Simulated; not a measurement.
A run: TiCr2; PBEsol (PAW; 420 eV plane waves; no SOC).

Input:

Input:
```yaml
crystal:
  lattice:
    - [0, 3.3896359234, 3.3896359234]
    - [3.3896359234, 0, 3.3896359234]
    - [3.3896359234, 3.3896359234, 0]
  atoms:
    - { symbol: Ti, position: [0, 0, 0] }
    - { symbol: Ti, position: [0.25, 0.25, 0.25] }
    - { symbol: Cr, position: [0.125, 0.625, 0.625] }
    - { symbol: Cr, position: [0.625, 0.625, 0.125] }
    - { symbol: Cr, position: [0.625, 0.125, 0.625] }
    - { symbol: Cr, position: [0.625, 0.625, 0.625] }
basis: { ecutwfc: 420, ecutrho_ratio: 4, xc_grid: 2, fft_grid_basis: typed }
kpoints: { mp_grid: { grid: [12, 12, 12] } }
hamiltonian:
  xc: pbesol
  dispersion: none
  pseudopotentials: { kind: paw }
scf: { occupations: { method: fermi_dirac, width: 0.05 }, convergence: { dr2_threshold: 0.0000000006 } }
output: { forces: true, stress: true }
```

Output (explanatory and most iteration lines left out):

```
Pseudopotential: Ti, paw, valence charge 12
Pseudopotential: Cr, paw, valence charge 14
Crystal: 6 atoms, lattice volume = 77.891 Å³
Basis set: ecut = 420 eV, 1471 PW (Γ), exchange–correlation on 72×72×72 points (8 copies of the dense FFT grid, shifted against one another)
Bands: 48, of which v1, the nominal top of the filled ones, is band 40 counted from 1 (39 counted from 0)
Symmetry: 48 space group operations
Space group: Fd-3m (ITA 227), of the structure as read, at distance tolerance 4.3e-5 Å
k-points: 72 of 1728
Functional: x = pbesol(κ = 0.804, μ = 0.12345679012345678), c = pbesol(β = 0.046)
SCF iter   1: F=—  HF=-18345.299798 eV  |F-HF|=—  |Δ(HF+E_count)|=         —  Δρ=8.72e-3  dr2=3.88e-2  ethr=1.77e-3  ⟨swp⟩=6.1  Hψ=11988  notcnv=0
SCF iter   2: F=—  HF=-18345.289225 eV  |F-HF|=—  |Δ(HF+E_count)|=   1.06e-2  Δρ=3.06e-3  dr2=5.26e-3  ethr=4.84e-5  ⟨swp⟩=3.1  Hψ=7322  notcnv=0
SCF 1 converged in 9 iterations: F = -18345.288048 eV  dr2 = 2.36e-11
SCF converged after 9 iterations
Free energy (F): -18345.288048 eV
Internal energy: -18345.261349 eV  (E = F + TS)
E sigma→0 (E₀):  -18345.274699 eV
Entropy (-TS):   -0.026699 eV (-4.450 meV/atom)
Fermi energy:    17.010444 eV
--- Forces (eV/Å), atoms counted from 1 ---
  atom   1  Ti     0.00000000    -0.00000000     0.00000000
  atom   2  Ti     0.00000000    -0.00000000     0.00000000
  atom   3  Cr     0.00000000    -0.00000000     0.00000000
  atom   4  Cr     0.00000000    -0.00000000     0.00000000
  atom   5  Cr     0.00000000     0.00000000    -0.00000000
  atom   6  Cr     0.00000000    -0.00000000    -0.00000000
--- Stress (GPa, compression-positive) ---
       -0.000026       0.000000       0.000000
       -0.000000      -0.000026       0.000000
        0.000000      -0.000000      -0.000026
  P = ⅓ Tr σ = -0.0000 GPa (-0.000 kbar)
```

Stability against distortions was not tested. Seeded moments were not kept for the base. The final runs are not spin-polarised. The cell is TiCr2 in the cubic Laves (MgCu2 type) structure (space group Fd-3m, No. 227; non-magnetic; a cell from a computed database, its experimental status unchecked).
